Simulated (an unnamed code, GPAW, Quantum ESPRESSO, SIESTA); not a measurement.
# One structure in several programs: WS2 (P-6m2, 3 atoms in the cell)

Relaxation of cell and atoms. The cell holds a single WS2 layer with vacuum along c. The final volume includes that vacuum, whose thickness hardly affects the energy, so it is neither the volume of bulk WS2 nor a clean measure of the layer's in-plane size.

```xyz
3
Lattice="3.1539 0.0000 0.0000 -1.5770 2.7314 0.0000 0.0000 0.0000 16.7929" Properties=species:S:1:pos:R:3 pbc="T T T"
W      0.0000     0.0000     0.0000
S      0.0000     1.8209    15.2480
S      0.0000     1.8209     1.5450
```

Shared settings, as the unnamed code writes them: kpoints.mp_grid.grid = 6 6 1; scf.occupations.method = fixed. Potentials and cutoffs stand in the table.

```csv
code,model,final volume (Å³/atom),gap on the mesh (eV),cutoff
SIESTA,"LDA PW92, numerical atomic orbitals TZP, PseudoDojo LDA standard norm-conserving potentials (rewritten from UPF to PSML)",47.14,2.037,grid 350 Ry
unnamed code,"LDA (PW92), PAW files made with PBE",47.37,1.984,default
GPAW,"LDA (Perdew-Wang 92), GPAW PAW datasets LDA (gpaw-data 1.0.1)",47.39,1.994,550 eV
Quantum ESPRESSO,"LDA (PW92), PseudoDojo standard norm-conserving (LDA) pseudopotentials",47.41,1.993,70 Ry
```

Gaps are read on the mesh.

On the unnamed code's run: spin-orbit coupling is off.

The spread over the programs that give each value: final volume within 0.27 Å³/atom; gap on the mesh within 0.053 eV.

SIESTA uses small atom-centred bases, whose incompleteness enters pressures, forces and empty levels differently from a plane-wave cutoff. The programs treat the finite-basis stress differently while the cell relaxes: the unnamed code adds an estimate of it.

The starting cell comes from a database of computed structures (which also holds hypothetical and non-ambient phases and stackings), without a prior relaxation at this level. Its lattice was rescaled by a random factor within 2.5 % of one.

Keys are those of the unnamed code.
